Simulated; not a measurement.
Start from NbN in the rock salt structure (space group Fm-3m, No. 225; a = 4.422 Å; relaxed with 0.1 eV smearing).

(Cell as relaxed with PBE.)

Levels (PAW, earlier PAW set): PBE (420 eV, no SOC); r2SCAN (500 eV, spin-orbit coupling left out).

Each level relaxes its own structure.

```csv
base,PBE,r2SCAN
volume per atom,10.81 Å³,10.74 Å³
lattice parameter a,442.2 pm,441.2 pm
band gap,zero,zero
```

It is then changed as follows: every lattice vector is shortened by 2.43 %; the atoms relax in the strained cell.

| quantity | PBE | r2SCAN |
|---|---|---|
| pressure | 26.6 GPa | [?] |
| energy relative to the base (free energy F) | +60 meV/atom | [?] |
| band gap | zero | [?] |

Task: What does r2SCAN give?

Result: 
- pressure, r2SCAN: 27.9 GPa
- energy relative to the base (free energy F), r2SCAN: +62 meV/atom
- band gap, r2SCAN: zero

PBE's pressure lies 1.3 GPa below r2SCAN's; PBE's energy relative to the base lies 2.6 meV/atom below r2SCAN's; the two agree on the band gap. Neither level is exact; r2SCAN is the comparison here, not a measurement.

Whether these cells are dynamically stable was not tested. The final runs are not spin-polarised.
